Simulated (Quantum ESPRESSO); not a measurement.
**Quantum ESPRESSO run on Si (P6_3/mmc, 4 atoms in the cell): self-consistent single point**

Computed with LDA (PW92), PseudoDojo standard norm-conserving (LDA) pseudopotentials (plane waves; Quantum ESPRESSO).

This input was run:

```fortran
&CONTROL
    calculation = 'scf'
    prefix = 'run'
    outdir = './tmp'
    pseudo_dir = './'
    tprnfor = .true.
    tstress = .true.
/
&SYSTEM
    ibrav = 4
    A = 3.81216300
    C = 6.30095700
    nat = 4
    ntyp = 1
    ecutwfc = 35
    occupations = 'smearing'
    smearing = 'fermi-dirac'
    degauss = 0.0036749
/
&ELECTRONS
    conv_thr = 1.0d-9
    mixing_beta = 0.4
/
ATOMIC_SPECIES
Si    28.0850  Si.upf
ATOMIC_POSITIONS {crystal}
Si    0.33333333    0.66666667    0.06301000
Si    0.66666667    0.33333333    0.93699000
Si    0.66666667    0.33333333    0.56301000
Si    0.33333333    0.66666667    0.43699000
K_POINTS {automatic}
8 8 4  0 0 0
```

Log, with long lists cut:

```
     G-vector sticks info
     --------------------
     sticks:   dense  smooth     PW     G-vecs:    dense   smooth      PW
     Sum         499     499    151                15075    15075    2539

     bravais-lattice index     =            4
     lattice parameter (alat)  =       7.2039  a.u.
     unit-cell volume          =     535.1514 (a.u.)^3
     number of atoms/cell      =            4
     number of atomic types    =            1
     number of electrons       =        16.00
     number of Kohn-Sham states=           12
     kinetic-energy cutoff     =      35.0000  Ry
     charge density cutoff     =     140.0000  Ry
     scf convergence threshold =      1.0E-09
     mixing beta               =       0.4000
     number of iterations used =            8  plain     mixing
     Exchange-correlation= SLA  PW   NOGX NOGC
                           (   1   4   0   0   0   0   0)

     crystal axes: (cart. coord. in units of alat)
               a(1) = (   1.000000   0.000000   0.000000 )
               a(2) = (  -0.500000   0.866025   0.000000 )
               a(3) = (   0.000000   0.000000   1.652856 )

     reciprocal axes: (cart. coord. in units 2 pi/alat)
               b(1) = (  1.000000  0.577350 -0.000000 )
               b(2) = (  0.000000  1.154701  0.000000 )
               b(3) = (  0.000000 -0.000000  0.605013 )

     ./Si.upf
     Pseudo is Norm-conserving + core correction, Zval =  4.0
     Using radial grid of 1510 points,  6 beta functions with:

     atomic species   valence    mass     pseudopotential
     Si                4.00    28.08500     Si( 1.00)

     24 Sym. Ops., with inversion, found (12 have fractional translation)

   Cartesian axes

     site n.     atom                  positions (alat units)
         1        Si     tau(   1) = (  -0.0000000   0.5773503   0.1041465  )
         2        Si     tau(   2) = (   0.5000000   0.2886751   1.5487097  )
         3        Si     tau(   3) = (   0.5000000   0.2886751   0.9305745  )
         4        Si     tau(   4) = (  -0.0000000   0.5773503   0.7222816  )

     number of k points=    30  Fermi-Dirac smearing, width (Ry)=  0.0037
                       cart. coord. in units 2pi/alat
        k(    1) = (   0.0000000   0.0000000   0.0000000), wk =   0.0078125
        k(    2) = (   0.0000000   0.0000000   0.1512533), wk =   0.0156250
        k(    3) = (   0.0000000   0.0000000  -0.3025067), wk =   0.0078125
   [... 27 lines left out ...]

     Dense  grid:    15075 G-vectors     FFT dimensions: (  27,  27,  48)

     Initial potential from superposition of free atoms

     starting charge      15.9978, renormalised to      16.0000

     Self-consistent Calculation

     iteration #  1     ecut=    35.00 Ry     beta= 0.40
     Davidson diagonalization with overlap
     ethr =  1.00E-02,  avg # of iterations =  3.9

     Threshold (ethr) on eigenvalues was too large:
     Diagonalizing with lowered threshold

     Davidson diagonalization with overlap
     ethr =  6.61E-04,  avg # of iterations =  1.8

     total energy              =     -34.10393120 Ry
     estimated scf accuracy    <       0.11738041 Ry

     iteration #  2     ecut=    35.00 Ry     beta= 0.40
     Davidson diagonalization with overlap
     ethr =  7.34E-04,  avg # of iterations =  1.0

     total energy              =     -34.09547273 Ry
     estimated scf accuracy    <       0.03215255 Ry

     iteration #  3     ecut=    35.00 Ry     beta= 0.40
     Davidson diagonalization with overlap
     ethr =  2.01E-04,  avg # of iterations =  3.1

     total energy              =     -34.09801380 Ry
     estimated scf accuracy    <       0.00061453 Ry

   [... 4 blocks of this kind left out ...]

     iteration #  8     ecut=    35.00 Ry     beta= 0.40
     Davidson diagonalization with overlap
     ethr =  7.33E-11,  avg # of iterations =  2.7

     total energy              =     -34.09822228 Ry
     estimated scf accuracy    <          3.8E-09 Ry

     iteration #  9     ecut=    35.00 Ry     beta= 0.40
     Davidson diagonalization with overlap
     ethr =  2.38E-11,  avg # of iterations =  1.3

     End of self-consistent calculation

          k = 0.0000 0.0000 0.0000 (  1883 PWs)   bands (ev):

    -5.9044  -3.5816  -0.9167   4.8615   4.8615   6.0376   6.3964   6.3964
     7.3591   8.3625   8.3625   8.7059

          k = 0.0000 0.0000 0.1513 (  1864 PWs)   bands (ev):

    -5.7007  -4.2159   0.0999   4.4282   5.0183   5.0183   6.0520   6.0520
     7.5641   8.6770   8.6770   8.8993

   [... 28 blocks of this kind left out ...]

     the Fermi energy is     6.5312 ev

!    total energy              =     -34.09822228 Ry
     estimated scf accuracy    <          1.7E-10 Ry
     smearing contrib. (-TS)   =      -0.00003092 Ry
     internal energy E=F+TS    =     -34.09819136 Ry

     The total energy is F=E-TS. E is the sum of the following terms:
     one-electron contribution =       9.76256261 Ry
     hartree contribution      =       2.21603896 Ry
     xc contribution           =     -12.41835494 Ry
     ewald contribution        =     -33.65843799 Ry

     convergence has been achieved in   9 iterations

     Forces acting on atoms (cartesian axes, Ry/au):

     atom    1 type  1   force =     0.00000000    0.00000000   -0.00044779
     atom    2 type  1   force =     0.00000000   -0.00000000    0.00044779
     atom    3 type  1   force =     0.00000000   -0.00000000   -0.00044779
     atom    4 type  1   force =    -0.00000000    0.00000000    0.00044779

     Total force =     0.000896     Total SCF correction =     0.000003

          total   stress  (Ry/bohr**3)                   (kbar)     P=      -10.90
  -0.00007548   0.00000000  -0.00000000          -11.10        0.00       -0.00
   0.00000000  -0.00007548  -0.00000000            0.00      -11.10       -0.00
  -0.00000000  -0.00000000  -0.00007141           -0.00       -0.00      -10.50

   JOB DONE.
```

The run converged in 9 iterations.

The starting cell comes from a database of computed structures (which also holds hypothetical and non-ambient phases and stackings), without a prior relaxation at this level. Its lattice was rescaled by up to half a per cent.
